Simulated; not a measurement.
ZrS₃ (P2₁/m, No. 11, 8 atoms in the cell; start mp-9921): smallest direct gap on the k points sampled by level of theory

No measured value is used here.

```csv
level (code),value (eV),cell (Å³/atom)
PBEsol,1.07,20.63
r²SCAN,1.53,21.68
r²SCAN+rVV10,1.53,20.92
dielectric-dependent PBEsol hybrid,(withheld),20.26
r²SCAN0,3.00,20.26
```

Question: Fill in the missing entries.

Answer: 
- dielectric-dependent PBEsol hybrid, value (eV): 1.83

At these levels the smallest gap is indirect and lower: PBEsol 0.92, r²SCAN+rVV10 1.44, dielectric-dependent PBEsol hybrid 1.67, r²SCAN0 2.84 eV. Computed values are for a static lattice. Spin–orbit coupling is included only where a level's name says +SOC; with heavier elements it mostly lowers gaps and can invert bands.  Values are at the level's own equilibrium cell; dielectric-dependent PBEsol hybrid at the PBE-D3(BJ) cell; r²SCAN0 at the PBE-D3(BJ) cell. Cutoffs and k meshes differ between the levels. The program's density-functional and Hartree–Fock values are scalar-relativistic unless marked +SOC, with PAW data made under PBE.

A start named mp-… is a Materials Project structure, which need not be a measured phase.
